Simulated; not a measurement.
## Hypothetical diamond Ag, thickness series

Take Ag in the diamond structure (space group Fd-3m, No. 227; a = 6.2178 Å; a hypothetical phase, not in the database extracts checked) as the base. Axes: x, y, z lie along the cube axes.

Free-standing slabs (2 atom(s) a layer) normal to [110] with 15 Å of vacuum; in-plane cell held at bulk.

Levels (PAW): PBE (420 eV, without spin-orbit coupling); PBEsol (420 eV, no SOC).

The base cell above is that of PBE; each level relaxes its own structures.

```json
[
 {"case": "1 layer", "shortest interatomic distance, PBE": "2.634 Å", "shortest interatomic distance, PBEsol": "2.581 Å"},
 {"case": "2 layers", "shortest interatomic distance, PBE": "2.679 Å", "shortest interatomic distance, PBEsol": "2.618 Å"},
 {"case": "3 layers", "shortest interatomic distance, PBE": "2.678 Å", "shortest interatomic distance, PBEsol": "2.621 Å"},
 {"case": "4 layers", "shortest interatomic distance, PBE": "2.677 Å", "shortest interatomic distance, PBEsol": "2.619 Å"},
 {"case": "5 layers", "shortest interatomic distance, PBE": "2.681 Å", "shortest interatomic distance, PBEsol": "2.615 Å"},
 {"case": "6 layers", "shortest interatomic distance, PBE": "2.684 Å", "shortest interatomic distance, PBEsol": "2.617 Å"},
 {"case": "7 layers", "shortest interatomic distance, PBE": "2.683 Å", "shortest interatomic distance, PBEsol": "2.609 Å"}
]
```

PBE lies above PBEsol in every row, by 0.053 Å to 0.074 Å. They disagree on the order of several pairs of thicknesses, 6 layers and 3 layers among them, where the values differ by only about 0.01 Å or less.

Stability against distortions was not tested.
